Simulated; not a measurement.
Take AlN in the zinc blende structure (space group F-43m, No. 216; a = 4.3777 Å) as the base.

Perturbation: full substitution Al → Ga; the structure is relaxed again.

Levels (PAW): PBEsol (420 eV, no spin-orbit coupling); PBEsol+SOC (420 eV, with spin-orbit coupling).

The geometry is relaxed with PBEsol.

| Property | Value |
|---|---|
| PBEsol valence-band top at Γ | 0.00, 0.00, 0.00 eV |
| PBEsol lowest conduction level above the VBM at special points | Γ 1.70 eV; X 3.22 eV; L 4.59 eV; K 4.88 eV |
| PBEsol electron mass | 0.15 mₑ (at Γ) |

Question: Predict the valence-band top at Γ, hole mass, lowest conduction level above the VBM at special points and electron mass from PBEsol+SOC.

Answer: The valence-band top at Γ (three highest Kramers pairs, from the VBM) changes from 0.00, 0.00, 0.00 eV to 0.00, 0.00, -0.01 eV; the hole mass (degenerate bands, along [100]) is 0.23, 0.90 mₑ (at Γ); the lowest conduction level above the VBM at special points is still Γ 1.70 eV; X 3.22 eV; L 4.59 eV; K 4.88 eV; the electron mass stays 0.15 mₑ (at Γ). The threefold valence maximum splits by Δso ≈ 12 meV.

Single points use the geometry relaxed with PBEsol. The spin-orbit shifts are approximate. The levels and masses belong to the bands next to the band gap. Masses are band curvatures over ±0.01 Å⁻¹ around the edge. No phonon test of stability was made. This is not the structure that GaN has at room temperature and ambient pressure. This is not the structure that AlN has at room temperature and ambient pressure.
